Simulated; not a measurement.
Start of a relaxation of (Ti,Zr)Si2 alloy cell Ti7ZrSi16 (ZrSi2 (C49) type start), prepared with a machine-learned potential:

```xyz
48
Lattice="5.3519 6.8462 0.0001 5.3500 -6.8447 -3.5887 -1.7839 6.8460 -7.1807" Properties=species:S:1:pos:R:3 pbc="T T T"
Ti     5.3532     8.2588    -4.4895
Ti     3.5795     1.4084    -4.4935
Zr     3.5701     1.5201    -0.8962
Ti     5.3405    -5.4946    -4.4889
Ti     3.5694     1.3519    -8.0771
Ti     7.1406     1.3498    -4.5080
Ti     5.3406     8.2015    -8.0544
Ti     7.1465     1.4019    -8.0794
Ti     5.3601     5.4970    -9.8696
Ti     3.5619    12.3435    -6.2618
Ti     3.5541    -1.3995    -6.2791
Ti     5.3492     5.4345    -6.2803
Ti     5.3618     5.4917    -2.7153
Ti     1.7711     5.4387    -6.2763
Ti     1.7811     5.4952    -2.6927
Zr     3.5643    -1.5190    -2.6928
Si     5.3487    -0.8303    -8.0502
Si     3.5585     5.9806    -4.4822
Si     8.9316    -0.8000    -4.4876
Si     5.3751    -0.7660    -4.5284
Si     3.6081     6.0462    -8.0514
Si     7.0981     6.1029    -4.5354
Si     1.7348    -0.7849    -0.8744
Si     7.1293     6.0743    -8.0521
Si    -0.0246     7.6131    -6.2414
Si     3.6043     7.5904    -6.2344
Si     3.5731     7.6190    -2.7177
Si     5.3519     0.8326    -6.3083
Si     5.3997     0.7859    -2.7147
Si     1.7921     0.8665    -6.2877
Si     1.7424     0.8009    -2.7184
Si     7.1208     7.6485    -9.8708
Si     5.3292     3.4372    -8.0778
Si     8.9320     3.4599    -8.0678
Si     3.5631    -3.5459    -4.5878
Si     5.3753     3.4272    -4.4888
Si     5.4123     3.5642    -0.8935
Si     1.7711     3.4465    -4.4938
Si     7.0724    -3.2921    -4.4909
Si     1.7858     3.2962    -7.9803
Si     5.3271    10.2661    -6.2809
Si     3.5795     3.4005    -6.2760
Si     3.5647     3.5509    -2.7895
Si     0.0213     3.4099    -2.6919
Si     3.6281     3.2945    -9.8676
Si     7.1204     3.3887    -6.2907
Si     7.0740     3.2830    -2.6955
Si     1.7874    10.3930    -6.1820
```

Computed with PBE (plane waves to 420 eV, PAW). Spin–orbit coupling is left out; the runs are not spin-polarised. Its k-point mesh 4×4×4, Fermi–Dirac width 0.05 eV.

Held fixed: nothing of the cell; free forces relaxed under 0.03 eV/Å.

**Question.** What does it relax into, and how much energy is released?

**Answer.** The energy falls by 0.545 eV, and the end has space group P-1.

```xyz
48
Lattice="5.3539 6.8699 -0.0014 5.3538 -6.8692 -3.5917 -1.7845 6.8712 -7.1870" Properties=species:S:1:pos:R:3 pbc="T T T"
Ti     5.3474     8.3131    -4.4959
Ti     3.5708     1.4343    -4.4871
Zr     3.5689     1.4117    -0.8949
Ti     5.3489    -5.4478    -4.4928
Ti     3.5621     1.4162    -8.0644
Ti     7.1555     1.4156    -4.5164
Ti     5.3555     8.2972    -8.0738
Ti     7.1412     1.4269    -8.0938
Ti     5.3590     5.4506    -9.8789
Ti     3.5525    12.3262    -6.2649
Ti     3.5667    -1.4241    -6.2779
Ti     5.3605     5.4288    -6.2855
Ti     5.3525     5.4447    -2.7075
Ti     1.7832     5.4376    -6.2929
Ti     1.7919     5.4558    -2.7156
Zr     3.5696    -1.4110    -2.6981
Si     5.3491    -0.8260    -8.0693
Si     3.5739     6.0404    -4.4934
Si     8.9248    -0.8029    -4.4929
Si     5.4042    -0.7814    -4.5348
Si     3.6383     6.0691    -8.0556
Si     7.0919     6.0864    -4.5306
Si     1.7117    -0.7986    -0.8680
Si     7.1341     6.0790    -8.0726
Si    -0.0502     7.6533    -6.2452
Si     3.6160     7.6554    -6.2507
Si     3.5738     7.6628    -2.7087
Si     5.3588     0.8288    -6.3024
Si     5.4268     0.7993    -2.7250
Si     1.7801     0.8315    -6.2866
Si     1.7157     0.8028    -2.7244
Si     7.1369     7.6756    -9.8801
Si     5.3544     3.4308    -8.0795
Si     8.9217     3.4420    -8.0797
Si     3.5712    -3.4715    -4.5166
Si     5.3595     3.4268    -4.4987
Si     5.3741     3.4821    -0.8926
Si     1.7829     3.4415    -4.4971
Si     7.1146    -3.3870    -4.4966
Si     1.7845     3.4008    -8.0584
Si     5.3484    10.3150    -6.2827
Si     3.5712     3.4305    -6.2829
Si     3.5695     3.4712    -2.7216
Si    -0.0004     3.4411    -2.7005
Si     3.5933     3.3898    -9.8750
Si     7.1400     3.4307    -6.2933
Si     7.1183     3.3886    -2.7017
Si     1.7828    10.3434    -6.2634
```
